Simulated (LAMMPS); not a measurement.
Liquid Si at 2700 K and zero pressure, started from the melt, with several potentials, in cells of their own sizes.

Models:
- MEAM AlSiMgCuFe.meam: classical MD, pair style meam, file AlSiMgCuFe.meam (LAMMPS); Jelinek, Groh, Horstemeyer, Houze, Kim, Wagner, Moitra and Baskes, Phys Rev B, 85, 245102 (2012)
- MEAM Si_1.meam.spline: classical MD, pair style meam/spline, file Si_1.meam.spline (LAMMPS); Lenosky, Sadigh, Alonso, Bulatov, de la Rubia, Kim, Voter and Kress, Modell Simul Mater Sci Eng, 8, 825 (2000)
- MEAM Si_2.meam.spline: classical MD, pair style meam/spline, file Si_2.meam.spline (LAMMPS); Du, Lenosky, Hennig, Goedecker, Wilkins, Phys Stat Sol, 248, 2050 (2011)
- MEAM library.meam-Si: classical MD, pair style meam, file library.meam (library.meam-Si) (LAMMPS); Baskes, Phys Rev B, 46, 2727-2742 (1992)
- SNAP Si_Zuo_JPCA2020.quadratic.snap: MD with a machine-learned potential, pair style snap, file Si_Zuo_JPCA2020.quadratic.snap (LAMMPS); Y. Zuo, C. Chen, X, Li, Z. Deng, Y. Chen, J. Behler, G. Csányi, A. V. Shapeev, A. P. Thompson, M. A. Wood, S. P. Ong, "Performance and Cost Assessment of Machine Learning Interatomic Potentials" J. Phys. Chem. A 124, 4, 731-745 (2020)
- SNAP Si_Zuo_JPCA2020.snap: MD with a machine-learned potential, pair style snap, file Si_Zuo_JPCA2020.snap (LAMMPS); Y. Zuo, C. Chen, X, Li, Z. Deng, Y. Chen, J. Behler, G. Csányi, A. V. Shapeev, A. P. Thompson, M. A. Wood, S. P. Ong, "Performance and Cost Assessment of Machine Learning Interatomic Potentials" J. Phys. Chem. A 124, 4, 731-745 (2020)
- Si.edip: classical MD, pair style edip, file Si.edip (LAMMPS); Justo, Bazant, Kaxiras, Bulatov and Yip, Phys Rev B, 58, 2539 (1998)
- Si.sw: classical MD, pair style sw, file Si.sw (LAMMPS); Stillinger and Weber,  Phys Rev B, 31, 5262, (1985)
- Si.tersoff.mod: classical MD, pair style tersoff/mod, file Si.tersoff.mod (LAMMPS); Kumagai, Izumi, Hara and Sakai, Comp Mat Sci, 39, 457 (2007)
- Si.tersoff.modc: classical MD, pair style tersoff/mod/c, file Si.tersoff.modc (LAMMPS)
- SiCGe.tersoff-Si(D)-Ge: classical MD, pair style tersoff, file SiCGe.tersoff (SiCGe.tersoff-Si(D)-Ge) (LAMMPS); Tersoff, Phys Rev B, 39, 5566 (1989)
- SiC_1994.tersoff: classical MD, pair style tersoff, file SiC_1994.tersoff (LAMMPS); Tersoff, Phys Rev B, 49, 16349 (1994)
- SiC_Erhart-Albe.tersoff: classical MD, pair style tersoff, file SiC_Erhart-Albe.tersoff (LAMMPS); Erhart and Albe, Phys Rev B, 71, 035211 (2005)

| potential | state | volume | first peak of g(r) | coordination number | self-diffusion coefficient of Si (not corrected for cell size) | viscosity | mean frequency of the atoms' velocity spectrum (diffusion included) | rough cost (ms per atom and simulated ps) |
|---|---|---|---|---|---|---|---|---|
| Si.edip | liquid | 21.87 ± 0.02 Å³/atom | 2.47 Å, height 3.1 | 4.73 (counted to 2.94 Å) | (2.09 ± 0.01) × 10^-4 cm²/s | - | 8.1 THz | 1 to 3 |
| MEAM AlSiMgCuFe.meam | liquid | 22.98 ± 0.03 Å³/atom | 2.64 Å, height 2.4 | 6.81 (counted to 3.38 Å) | (2.76 ± 0.10) × 10^-4 cm²/s | - | 7.6 THz | 3 to 10 |
| MEAM Si_1.meam.spline | liquid | 16.209 ± 0.007 Å³/atom | 2.40 Å, height 2.1 | 7.85 (counted to 3.18 Å) | (2.77 ± 0.08) × 10^-4 cm²/s | 0.67 ± 0.03 mPa s | 6.7 THz | 10 to 30 |
| MEAM Si_2.meam.spline | liquid | 18.63 ± 0.04 Å³/atom | 2.39 Å, height 2.1 | 6.22 (counted to 3.10 Å) | (3.43 ± 0.08) × 10^-4 cm²/s | 0.49 ± 0.04 mPa s | 5.8 THz | 10 to 30 |
| MEAM library.meam-Si | liquid | 21.68 ± 0.01 Å³/atom | 2.64 Å, height 2.2 | 7.17 (counted to 3.38 Å) | (1.21 ± 0.04) × 10^-4 cm²/s | - | 9.2 THz | 3 to 10 |
| SNAP Si_Zuo_JPCA2020.quadratic.snap | liquid | 20.68 ± 0.05 Å³/atom | 2.39 Å, height 1.9 | 6.56 (counted to 3.26 Å) | (5.0 ± 0.2) × 10^-4 cm²/s | - | - | 300 to 1000 |
| SNAP Si_Zuo_JPCA2020.snap | liquid | 20.59 ± 0.04 Å³/atom | 2.44 Å, height 2.0 | 6.03 (counted to 3.18 Å) | (4.5 ± 0.1) × 10^-4 cm²/s | - | 4.9 THz | 100 to 300 |
| Si.sw | liquid | 19.465 ± 0.002 Å³/atom | 2.56 Å, height 2.0 | 8.4 (counted to 3.46 Å) | (2.215 ± 0.009) × 10^-4 cm²/s | - | 8.0 THz | 3 to 10 |
| Si.tersoff.mod | liquid | 18.73 ± 0.01 Å³/atom | 2.43 Å, height 2.2 | 6.16 (counted to 3.10 Å) | (2.45 ± 0.04) × 10^-4 cm²/s | - | 7.5 THz | 3 to 10 |
| Si.tersoff.modc | liquid | 19.95 ± 0.02 Å³/atom | 2.40 Å, height 2.7 | 4.57 (counted to 2.90 Å) | (1.13 ± 0.02) × 10^-4 cm²/s | - | 9.1 THz | 3 to 10 |
| SiCGe.tersoff-Si(D)-Ge | liquid | 20.44 ± 0.03 Å³/atom | 2.44 Å, height 2.6 | 4.46 (counted to 2.90 Å) | (3.28 ± 0.06) × 10^-5 cm²/s | - | 10.4 THz | 1 to 3 |
| SiC_1994.tersoff | liquid | 20.50 ± 0.01 Å³/atom | 2.44 Å, height 2.6 | 4.52 (counted to 2.94 Å) | (3.28 ± 0.04) × 10^-5 cm²/s | 6.6 ± 0.6 mPa s | 10.4 THz | 1 to 3 |
| SiC_Erhart-Albe.tersoff | liquid | 20.37 ± 0.02 Å³/atom | 2.44 Å, height 2.7 | 4.57 (counted to 2.90 Å) | (7.4 ± 0.1) × 10^-5 cm²/s | 2.8 ± 0.4 mPa s | 9.8 THz | 1 to 3 |

Costs are rough: whole-run CPU time with set-up and analysis, from shared machines, in bands a factor of about three wide.

Caution (rows MEAM Si_1.meam.spline; MEAM Si_2.meam.spline; MEAM library.meam-Si; SNAP Si_Zuo_JPCA2020.quadratic.snap; SNAP Si_Zuo_JPCA2020.snap; Si.sw; SiCGe.tersoff-Si(D)-Ge; SiC_1994.tersoff): a run this short can hold a crystal over, or a liquid under, the potential's own melting point, which these runs don't give.

Caution: the potential MEAM library.meam-Si is a first-neighbour MEAM set with a 4 Å cutoff, used here without a parameter file and away from the static properties it was fitted to.

States go by the mean squared displacement: a species diffuses where it passes 1.5 Å², still rises and gives D over 1e-6 cm²/s; a crystal has left its structure where atoms lie 0.35 Å off their sites on average or a cubic box changes its shape by 3 %, or the axial ratios of another lie 8 % off the starting cell's, which the potential's own relaxation can also do.

Errors of D are the spread over four groups of atoms in one short run; a floor of about 5 %, a picked value, is safer.

Errors shown are sampling errors alone.
